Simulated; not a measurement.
This input is the reference run, MgTe in the wurtzite structure (space group P6_3mc, No. 186), computed with Kohn–Sham DFT with the PBEsol functional, run with PAW and 420 eV plane waves, no spin-orbit coupling:

Input:
```yaml
crystal:
  lattice:
    - [4.5609428069, 0, 0]
    - [-2.2804714035, 3.949892336, 0]
    - [0, 0, 7.4129618798]
  atoms:
    - { symbol: Mg, position: [0.6666666667, 0.3333333333, 0.000984684] }
    - { symbol: Mg, position: [0.3333333333, 0.6666666667, 0.500984684] }
    - { symbol: Te, position: [0.6666666667, 0.3333333333, 0.624215316] }
    - { symbol: Te, position: [0.3333333333, 0.6666666667, 0.124215316] }
basis: { ecutwfc: 420, ecutrho_ratio: 4, xc_grid: 2, fft_grid_basis: typed }
kpoints: { mp_grid: { grid: [8, 8, 5] } }
hamiltonian:
  xc: pbesol
  dispersion: none
  pseudopotentials: { kind: paw }
scf: { occupations: { method: fermi_dirac, width: 0.05 }, convergence: { dr2_threshold: 0.0000000004 } }
output: { forces: true, stress: true }
checkpoint: { write: state.ck, write_every: 1000 }
```

Task: Write the input for this change: a free-standing slab of 4 layers (16 atoms, 4 a layer) is cut normal to the y axis, with 15 Å of vacuum and the in-plane cell held at bulk.

Result: 
Input:
```yaml
crystal:
  lattice:
    - [4.5609428069, 0, 0]
    - [0, 7.4129618798, 0]
    - [0, 0, 28.1663077867]
  atoms:
    - { symbol: Mg, position: [0.5, 0.999015316, 0.266275582] }
    - { symbol: Te, position: [0.5, 0.375784684, 0.266275582] }
    - { symbol: Mg, position: [1, 0.499015316, 0.3130204656] }
    - { symbol: Te, position: [1, 0.875784684, 0.3130204656] }
    - { symbol: Mg, position: [1, 0.999015316, 0.4065102328] }
    - { symbol: Te, position: [1, 0.375784684, 0.4065102328] }
    - { symbol: Mg, position: [1.5, 0.499015316, 0.4532551164] }
    - { symbol: Te, position: [1.5, 0.875784684, 0.4532551164] }
    - { symbol: Mg, position: [1.5, 0.999015316, 0.5467448836] }
    - { symbol: Te, position: [1.5, 0.375784684, 0.5467448836] }
    - { symbol: Mg, position: [2, 0.499015316, 0.5934897672] }
    - { symbol: Te, position: [2, 0.875784684, 0.5934897672] }
    - { symbol: Mg, position: [2, 0.999015316, 0.6869795344] }
    - { symbol: Te, position: [2, 0.375784684, 0.6869795344] }
    - { symbol: Mg, position: [2.5, 0.499015316, 0.733724418] }
    - { symbol: Te, position: [2.5, 0.875784684, 0.733724418] }
basis: { ecutwfc: 420, ecutrho_ratio: 4, xc_grid: 2, fft_grid_basis: typed }
kpoints: { mp_grid: { grid: [7, 5, 1] } }
hamiltonian:
  xc: pbesol
  dispersion: none
  pseudopotentials: { kind: paw }
scf: { occupations: { method: fermi_dirac, width: 0.05 }, convergence: { dr2_threshold: 0.0000000016 } }
relax: { f_tol: 0.01, max_steps: 50 }
output: { forces: true, stress: true }
checkpoint: { write: state.ck, write_every: 1000 }
```
This is the input that was run; other choices of cell and start would serve too.

No phonon test of stability was made.
